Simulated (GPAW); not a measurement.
## A series of runs on Rb2PtCl6 (Fm-3m, 9 atoms in the cell)

```yaml
crystal:
  lattice:
    - [0.00000, 4.94200, 4.94200]
    - [4.94200, 0.00000, 4.94200]
    - [4.94200, 4.94200, 0.00000]
  atoms:
    - { symbol: Pt, position: [0.00000, 0.00000, 0.00000] }
    - { symbol: Rb, position: [0.25000, 0.25000, 0.25000] }
    - { symbol: Rb, position: [0.75000, 0.75000, 0.75000] }
    - { symbol: Cl, position: [0.76500, 0.23500, 0.23500] }
    - { symbol: Cl, position: [0.23500, 0.76500, 0.23500] }
    - { symbol: Cl, position: [0.23500, 0.76500, 0.76500] }
    - { symbol: Cl, position: [0.76500, 0.23500, 0.76500] }
    - { symbol: Cl, position: [0.23500, 0.23500, 0.76500] }
    - { symbol: Cl, position: [0.76500, 0.76500, 0.23500] }
```

Base run A: PBEsol, LCAO dzp, GPAW PAW datasets PBEsol (made by gpaw-setup) in GPAW 25.7.0, self-consistent single point.

Its settings: mode = lcao; h = 0.18 Å; basis = dzp; xc = PBEsol; kpts = 2 2 2; mesh shift (steps) = 0 0 0; occupations.name = methfessel-paxton; occupations.width = 0.05 eV; occupations.order = 0; convergence.density = 1e-05 e/electron; symmetry.symmorphic = false; symmetry.tolerance = 0.0005; maxiter = 150.

The starting cell comes from a database of published, mostly measured structures (it also holds non-ambient and calculated ones), without a prior relaxation at this level. Spin-orbit coupling is off. Values carry the incompleteness of an atom-centred basis.

ΔF is the free energy per atom less that of run A. 

Run A gave: largest force (eV/Å) 0.246; gap on the mesh (eV) 1.760.

Runs (scaling the lattice keeps the fractional positions, so the Pt–Cl bonds scale too):
- B: lattice scaled by 0.97
- C: lattice scaled by 0.97; h: 0.18 Å → 0.232 Å
- D: lattice scaled by 0.985
- E: lattice scaled by 0.985; h: 0.18 Å → 0.232 Å
- F: lattice scaled by 1.015
- G: lattice scaled by 1.015; h: 0.18 Å → 0.232 Å
- H: lattice scaled by 1.03
- I: lattice scaled by 1.03; h: 0.18 Å → 0.232 Å
- J: h: 0.18 Å → 0.232 Å

**Question.** What does run D change against A?

**Answer.** The free energy goes up by 11.5 meV/atom, the largest force goes from 0.246 to 0.869 eV/Å and the gap on the mesh goes from 1.760 to 1.866 eV.

**Question.** What does run C change against A?

**Answer.** The free energy goes up by 281 meV/atom, the largest force goes from 0.246 to 1.607 eV/Å and the gap on the mesh goes from 1.760 to 1.976 eV. Most of the rise in energy comes from the coarser grid, not from the compression.

**Question.** What does run I change against A?

**Answer.** The free energy rises by 348 meV/atom, the largest force goes from 0.246 to 0.723 eV/Å and the gap on the mesh goes from 1.760 to 1.564 eV. Here too, most of the rise in energy comes from the coarser grid.

| run | ΔF (meV/atom) | largest force (eV/Å) | gap on the mesh (eV) |
|---|---|---|---|
| A | 0.00 | 0.246 | 1.760 |
| B | 42.6 | 1.606 | 1.974 |
| C | 281.1 | 1.607 | 1.976 |
| D | 11.5 | 0.869 | 1.866 |
| E | 269.5 | 0.867 | 1.869 |
| F | 5.8 | 0.208 | 1.658 |
| G | 306.3 | 0.201 | 1.662 |
| H | 25.0 | 0.580 | 1.560 |
| I | 347.9 | 0.723 | 1.564 |
| J | 279.4 | 0.325 | 1.764 |

The energies aren't converged with the grid: the shift from coarsening it is large and grows with the cell. The small energy differences between volumes can therefore carry a sizeable grid error even at h = 0.18 Å, and don't give a reliable equilibrium volume. The gap hardly depends on the grid.
